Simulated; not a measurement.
O on the 1x1 (100) surface of Ti3AlC (cut with top plane Al + Ti), one in a 1x1 cell, energies for each (17.5 Å²). Energies are against ½ O2(g), without zero-point or thermal terms; each row is named by its start.

Host crystal: Ti3AlC, a metal or without a clear band gap (PBE).

Computed with PBE (plane waves to 420 eV, PAW).

Model: 13-atom slab, 8.3 Å thick at the start under the adsorbate (thin: gaps and levels are the slab's own), 8x8x1 mesh, Fermi-Dirac 0.1 eV, dipole correction, 5 atoms held, the rest relaxed; each run with such symmetry as its start has; spin where the adsorbate may keep a moment, no spin-orbit, no U, no dispersion correction.

A negative adsorption energy means that the adsorbate is more stable on the surface than in its reference. Heights count from the host atoms within 0.3 Å of the top one.

| starting site | E_ads (eV) | height (Å) | nearest host atom (Å) | bonded to | Δ work function (eV) | lateral drift (Å) | moment (μB) |
|---|---|---|---|---|---|---|---|
| top Ti | -2.97 | 1.64 | Ti 1.64 | Ti | 3.64 | 0.0 | 0.0 |
| top Al | -1.88 | 1.54 | Al 1.68 | Al | 3.40 | 0.0 | 0.0 |
| hollow Al-Al-Ti-Ti over Ti at depth 2.1 Å | -4.16 | 0.31 | Ti 2.11 | 2 Al + 3 Ti | -0.64 | 0.0 | – |
| bridge Al-Ti (span 3.0 Å) | -3.88 | 1.21 | Al 1.82 | Al + Ti | 1.34 | 0.3 | – |
